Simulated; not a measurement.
# LiTaO3: pressure 5 GPa

The parent structure is LiTaO3 (space group R3c, No. 161; a = 5.136 Å, c = 13.795 Å (hexagonal axes)).

The change: a hydrostatic pressure of 5 GPa.

Level of theory: r2SCAN, PAW, 500 eV (without spin-orbit coupling), earlier PAW set. Settings: 8×8×8 k-points, 0.05 eV Fermi–Dirac smearing.

```json
[
 {"quantity": "volume per atom", "base": "10.50 Å³", "changed": "10.15 Å³", "shift": "-0.356 Å³"},
 {"quantity": "density", "base": "7.46 g/cm³", "changed": "7.72 g/cm³", "shift": "+0.26 g/cm³"},
 {"quantity": "lattice parameter a", "base": "5.136 Å", "changed": "5.069 Å", "shift": "-0.067 Å"},
 {"quantity": "c/a ratio", "base": "2.686", "changed": "2.699", "shift": "+0.013"},
 {"quantity": "shortest interatomic distance", "base": "1.912 Å", "changed": "1.906 Å", "shift": "-0.0054 Å"},
 {"quantity": "enthalpy H = E + PV relative to the base's energy", "base": "–", "changed": "+0.32 eV/atom", "shift": "–"},
 {"quantity": "band gap (an upper bound: an edge found on the path is not a true extremum; both cells)", "base": "4.37 eV", "changed": "4.49 eV", "shift": "+0.12 eV"}
]
```

Final structure:

```yaml
crystal:
  lattice:
    - [2.53436, 1.46321, 4.56048]
    - [-2.53436, 1.46321, 4.56048]
    - [0.00000, -2.92642, 4.56048]
  atoms:
    - { symbol: Li, position: [0.70378, 0.70378, 0.70378] }
    - { symbol: Li, position: [0.20378, 0.20378, 0.20378] }
    - { symbol: Ta, position: [0.98822, 0.98822, 0.98822] }
    - { symbol: Ta, position: [0.48822, 0.48822, 0.48822] }
    - { symbol: O, position: [0.61487, 0.87824, 0.26460] }
    - { symbol: O, position: [0.87824, 0.26460, 0.61487] }
    - { symbol: O, position: [0.26460, 0.61487, 0.87824] }
    - { symbol: O, position: [0.76460, 0.37824, 0.11487] }
    - { symbol: O, position: [0.37824, 0.11487, 0.76460] }
    - { symbol: O, position: [0.11487, 0.76460, 0.37824] }
```

Cost of the whole job for the changed cell (relaxation, final SCF and bands): very roughly 5 core-minutes.

Spin-orbit coupling, missing from the scalar runs, can matter with Ta. Load acts through the strain it causes; cell and atoms are relaxed under it. Whether these cells are dynamically stable was not tested. Competing high-pressure phases were not computed.
